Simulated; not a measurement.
**MgCO₃ (R-3c, No. 167)**

Calculation: r²SCAN (PAW).

Settings: plane-wave cutoff 560 eV, 10×10×10 k mesh, Fermi–Dirac smearing 0.01 eV, scalar-relativistic PAW data made under PBE.

Cell (measured lattice):

```cif
data_C2Mg2O6
_chemical_formula_sum 'Mg2 C2 O6'
_space_group_name_H-M_alt 'P 1'
_space_group_IT_number 1
_cell_length_a 5.67084
_cell_length_b 5.67084
_cell_length_c 5.67084
_cell_angle_alpha 48.209
_cell_angle_beta 48.209
_cell_angle_gamma 48.209
loop_
_space_group_symop_operation_xyz
  'x, y, z'
loop_
_atom_site_label
_atom_site_type_symbol
_atom_site_fract_x
_atom_site_fract_y
_atom_site_fract_z
_atom_site_occupancy
Mg1 Mg 0.00000 0.00000 0.00000 1
Mg2 Mg 0.50000 0.50000 0.50000 1
C1 C 0.25000 0.25000 0.25000 1
C2 C 0.75000 0.75000 0.75000 1
O1 O 0.52748 0.97252 0.25000 1
O2 O 0.02748 0.75000 0.47252 1
O3 O 0.25000 0.52748 0.97252 1
O4 O 0.47252 0.02748 0.75000 1
O5 O 0.97252 0.25000 0.52748 1
O6 O 0.75000 0.47252 0.02748 1
```

For MgCO₃ (R-3c, No. 167), the band gap comes out as 5.80 eV (indirect) and the smallest direct gap on the k points sampled comes out as 6.41 eV. The direct gap at Γ comes out as 6.51 eV.

Note: cell and atoms aren't relaxed at this level (largest force component 0.06 eV/Å, pressure -0.3 GPa).

Static lattice: no zero-point or thermal effects.

The result took around 80 core-seconds (rough).
